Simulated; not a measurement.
Start of a relaxation of (ZnTe)6/(CdTe)6 zinc blende (001) superlattice on ZnTe:

```
CELL_PARAMETERS angstrom
      4.36992     0.00000     0.00000
      0.00000     4.36992     0.00000
      0.00000     0.00000    39.32400
ATOMIC_POSITIONS crystal
  Zn 0.00000 0.00000 0.00000
  Te 0.50000 0.00000 0.03929
  Zn 0.50000 0.50000 0.07858
  Te 0.00000 0.50000 0.11787
  Zn 0.00000 0.00000 0.15716
  Te 0.50000 0.00000 0.19644
  Zn 0.50000 0.50000 0.23573
  Te 0.00000 0.50000 0.27502
  Zn 0.00000 0.00000 0.31431
  Te 0.50000 0.00000 0.35360
  Zn 0.50000 0.50000 0.39289
  Te 0.00000 0.50000 0.43218
  Cd 0.00000 0.00000 0.47622
  Te 0.50000 0.00000 0.52027
  Cd 0.50000 0.50000 0.56431
  Te 0.00000 0.50000 0.60836
  Cd 0.00000 0.00000 0.65240
  Te 0.50000 0.00000 0.69644
  Cd 0.50000 0.50000 0.74049
  Te 0.00000 0.50000 0.78453
  Cd 0.00000 0.00000 0.82858
  Te 0.50000 0.00000 0.87262
  Cd 0.50000 0.50000 0.91667
  Te 0.00000 0.50000 0.96071
```

Calculation: PBE (plane waves to 420 eV, PAW). Scalar-relativistic, without spin–orbit coupling. Its k-point mesh 6×6×1, Fermi–Dirac width 0.01 eV.

Held fixed: cell quantities a, b, angles; free forces relaxed under 0.02 eV/Å.

**Question.** What does it relax into, and how much energy is released?

**Answer.** The energy falls by 0.100 eV, and the end has space group P-4m2, which the start had and the run cannot lower.

```
CELL_PARAMETERS angstrom
      4.36992     0.00000     0.00000
      0.00000     4.36992     0.00000
      0.00000     0.00000    40.00794
ATOMIC_POSITIONS crystal
  Zn 0.00000 0.00000 0.00348
  Te 0.50000 0.00000 0.04211
  Zn 0.50000 0.50000 0.08070
  Te 0.00000 0.50000 0.11929
  Zn 0.00000 0.00000 0.15786
  Te 0.50000 0.00000 0.19644
  Zn 0.50000 0.50000 0.23503
  Te 0.00000 0.50000 0.27360
  Zn 0.00000 0.00000 0.31219
  Te 0.50000 0.00000 0.35078
  Zn 0.50000 0.50000 0.38941
  Te 0.00000 0.50000 0.42776
  Cd 0.00000 0.00000 0.47273
  Te 0.50000 0.00000 0.51746
  Cd 0.50000 0.50000 0.56220
  Te 0.00000 0.50000 0.60695
  Cd 0.00000 0.00000 0.65170
  Te 0.50000 0.00000 0.69644
  Cd 0.50000 0.50000 0.74119
  Te 0.00000 0.50000 0.78594
  Cd 0.00000 0.00000 0.83069
  Te 0.50000 0.00000 0.87543
  Cd 0.50000 0.50000 0.92016
  Te 0.00000 0.50000 0.96513
```
